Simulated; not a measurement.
The parent structure is WC (space group P-6m2, No. 187; a = 2.922 Å, c = 2.846 Å; relaxed with 0.1 eV smearing). Axes: x lies along a and z along c of the hexagonal cell.

The values are results of Kohn–Sham DFT with the PBE functional, run with PAW and 420 eV plane waves, no spin-orbit coupling, not measurements.

Strains are applied to the cell and any free atomic positions relax.

One change was made to it. Results:

The pressure (mean of the normal stresses, compression positive) goes from zero to 0.3 GPa; the shortest interatomic distance decreases by 0.026 Å (2.207 Å → 2.181 Å).

Which change produced these results?
A. tensor shear ε_xz = +2.00 %
B. tensor shear ε_xz = +0.29 %
C. tensor shear ε_xz = +0.57 %
D. tensor shear ε_xz = +0.86 %
E. tensor shear ε_xz = +1.43 %

E, tensor shear ε_xz = +1.43 %. For comparison, the shortest interatomic distance in the other runs: tensor shear ε_xz = +0.57 % gives 2.197 Å; tensor shear ε_xz = +0.86 % gives 2.191 Å; tensor shear ε_xz = +0.29 % gives 2.202 Å; tensor shear ε_xz = +2.00 % gives 2.171 Å.

No phonon test of stability was made. All final runs are without spin polarisation.
